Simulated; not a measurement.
A periodic model of amorphous Ge-Sb-Te (Ge$_{14}$Sb$_{28}$Te$_{56}$):

```
GeSb2Te4
1.0
   14.79674    -0.24040     0.44615
   -0.24040    13.21035    -0.25705
    0.44615    -0.25705    15.87462
Ge Sb Te
14 28 56
Cartesian
  3.23489   5.59173   4.70509
  4.24338   6.34402  14.98312
  8.74503   7.63940  11.41291
  9.49279   0.53096   1.71865
  9.27692   4.60530   4.61228
 12.71120   7.79188   9.24317
  1.08769   7.33494   6.58781
  0.15778  12.88763   4.23990
  1.95089   0.60458   8.23392
  3.93765   1.36201   1.86800
 11.94147   7.36598   4.09893
 10.92688   2.84238  13.85179
  6.22302  12.05598   0.01981
 11.70949   8.87565   0.95394
  9.83915   9.40426   7.59178
  6.68581  -0.12622  12.22922
 14.89993   4.36562  15.49699
 14.35978   0.44799   1.18706
  1.84158   8.14644   2.53156
  1.32166   6.47959   9.49468
  2.24660  10.26051  15.27708
  1.22622   9.91607   9.35135
  6.00333   4.67296   9.57759
  6.01478   2.44350  15.26250
 11.40270  12.76267   9.56482
  8.88506  11.96827   6.34076
  2.82016   0.98751  12.59981
  4.28459  13.02384   5.39117
  5.90904  10.51350   9.24372
 11.97634   3.11015   2.27761
  7.84880   8.56553   4.49101
 12.15621   1.62781   6.43992
  6.23457   5.89162   2.07657
  6.05798   2.74195   4.85171
  8.39073   2.12007   8.61295
 11.66833   5.95132  11.59224
  7.38135   9.11924  15.44548
  4.79869   6.74788   7.88986
  3.62927   4.90458  12.65314
 13.98795  11.49025  13.00778
 10.81969  10.34323  13.32664
 14.31536   2.43346  10.21749
  5.99451  10.80514   6.36458
  8.41673  12.40069   9.38126
  9.46148   4.18472  11.85043
 14.55331   9.90778   3.97842
  9.46868   6.95682   2.73941
 13.26419   3.83258  12.76712
  0.35459   6.28450   4.16143
  7.65912   8.10924   8.77128
 14.88428   1.03639  13.96142
  3.11696   3.06237  14.80712
  1.78403  12.59777   1.95964
  3.97671   8.47120  10.17185
  9.70835  10.69572   0.35969
  0.11380   3.53140   1.70430
 11.07406   6.97482   6.69402
  6.28248   6.48845  11.81078
  8.00328  10.08111  12.64112
  5.69565  12.83797   2.54563
  6.93448   5.55322  15.07278
  8.55381   0.39820  15.14148
  2.04108  10.98339  12.45243
  5.76578   8.70138   2.50044
 12.10976   0.80437  15.90257
 14.25603   9.29404   7.45915
 11.32296   0.12183  12.73008
  0.28121   2.25692   6.73940
  8.78223  11.11401   3.49456
  8.48530   5.04912   8.30455
  1.41000   6.60991  12.50617
  3.31012   8.33335   5.38618
  6.09885   5.58285   5.32112
 11.69732  10.17328   3.54580
 11.74570   5.28117   0.26482
  3.20430   2.41956   4.31360
  4.76331   8.86138  14.08757
 11.09386   9.80727  10.22277
  4.57288  -0.19105  10.24134
  1.07527   7.46629  15.68816
  6.43350   2.70588  12.41125
  4.63413  12.74275  14.42815
  1.97060  11.61886   6.32113
  8.77031   3.25273   2.21894
 11.92458  11.92937   6.60818
 10.90513   7.43518  13.96567
  2.36704   3.06020  10.47632
 12.03956   4.37195   4.91758
 13.74665   5.03241   8.98856
 12.61867   0.31332   3.63720
 11.29404   2.51193   9.18609
  2.74246   4.75704   7.43109
 14.49853  12.35745  10.04006
  3.39166   5.62722   1.74839
 14.08695  10.57421  15.91740
  5.32034   1.93141   7.55115
 14.12393   8.45274  11.57727
  9.01534   1.64999   5.82964
```

These are PBE-D3(BJ), scalar-relativistic without spin-orbit coupling, PAW (unnamed code default set, large-core Te) (plane waves to 420 eV) values and carry that method's errors. Neutral PBE cell, which sets pressure and energy (the geometry was relaxed at the zone centre alone): sampling: a 2×2×2 Γ-centred mesh; Fermi-Dirac width 0.05 eV; no spin polarisation.

Preparation: random packing, a CHGNet melt and quench, and a DFT relaxation. The hot cell was widened where its pressure passed 15 GPa and brought back towards the set density. It is the lowest in DFT energy of 8 quenches. It is a model cell: composition and starting density were chosen by hand, and all elements were melted together. The geometry includes D3(BJ) dispersion. Its density started from a set value of 5.91 and ended at 6.20 g/cm³. The quench (nominally 40 K/ps over its main leg) was far faster than any real one, so the model tends to hold more defects than a real film. Values belong to this one cell and scatter from quench to quench. Volume and shape were free in the relaxation.

**Question.** Give the pressure and the spacing of the highest filled and lowest empty levels.

**Answer.** 
Pressure on a 2×2×2 Γ-centred mesh: 0.20 GPa
Largest force and stress component on that mesh (the relaxation ran on the zone centre alone): 0.36 eV/Å and 0.5 GPa
Gap on a 2×2×2 Γ-centred mesh (PBE): none, as filled and empty bands overlap by 0.13 eV (at the zone centre alone the levels are 0.20 eV apart)

**Question.** At PBE and the zone centre, how localised are the states just below and above the Fermi level (participation number: the atoms over which a state spreads)?

**Answer.** The highest filled state is spread over 41.7 atoms' worth, largest on Te58, with weights by element (charge in smoothed Voronoi cells) Te 0.69, Sb 0.23, Ge 0.08. The lowest empty state is spread over 63.2 atoms' worth, largest on Te75, with weights by element (charge in smoothed Voronoi cells) Te 0.61, Sb 0.29, Ge 0.10.

The levels at the Fermi energy are partly filled. A closed spacing in one fast-quenched cell at PBE doesn't show the material to be a metal.

Cut-offs for bonds: Ge-Ge 2.85 Å, Ge-Sb 3.11 Å, Ge-Te 3.18 Å, Sb-Sb 3.34 Å, Sb-Te 3.40 Å, Te-Te 3.31 Å.
